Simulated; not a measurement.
Start of a relaxation of (Zn,Mg)(S,Se) alloy cell MgZn3S3Se (zinc blende start), prepared with a machine-learned potential:

```
CELL_PARAMETERS angstrom
      0.00000     5.58894     5.58894
      5.58758     0.00182     5.58712
      5.58758     5.58712     0.00182
ATOMIC_POSITIONS crystal
  Zn 0.99550 0.99643 0.01257
  Zn 0.00830 0.99126 0.49126
  Zn 0.99832 0.50014 0.00014
  Zn 0.99550 0.51257 0.49643
  Mg 0.49484 0.99535 0.01497
  Zn 0.50917 0.99126 0.49126
  Zn 0.50141 0.50014 0.00014
  Mg 0.49484 0.51497 0.49535
  S  0.11618 0.13010 0.12576
  Se 0.12407 0.12593 0.62593
  S  0.12578 0.62422 0.12422
  S  0.11618 0.62576 0.63011
  S  0.62796 0.13010 0.12576
  Se 0.63094 0.11906 0.61906
  S  0.63305 0.61695 0.11695
  S  0.62796 0.62576 0.63011
```

All values below come from PBE (plane waves to 420 eV, PAW). Scalar-relativistic, without spin–orbit coupling. Its k-point mesh 4×4×4, Fermi–Dirac width 0.01 eV.

Held fixed: nothing of the cell; free forces relaxed under 0.03 eV/Å.

Question: What does it relax into, and how much energy is released?

Answer: The energy falls by 0.017 eV, and the end has space group Imm2, which the start had and the run cannot lower.

```
CELL_PARAMETERS angstrom
      0.00000     5.58768     5.58768
      5.58128     0.00764     5.58004
      5.58128     5.58004     0.00764
ATOMIC_POSITIONS crystal
  Zn 0.99708 0.99600 0.00984
  Zn 0.00558 0.99318 0.49318
  Zn 0.99814 0.50046 0.00046
  Zn 0.99708 0.50984 0.49600
  Mg 0.49573 0.99634 0.01219
  Zn 0.50805 0.99318 0.49318
  Zn 0.50095 0.50046 0.00046
  Mg 0.49573 0.51219 0.49634
  S  0.11601 0.12860 0.12660
  Se 0.12569 0.12431 0.62431
  S  0.12588 0.62412 0.12412
  S  0.11601 0.62660 0.62860
  S  0.62879 0.12860 0.12660
  Se 0.62907 0.12093 0.62093
  S  0.63141 0.61859 0.11859
  S  0.62879 0.62660 0.62860
```
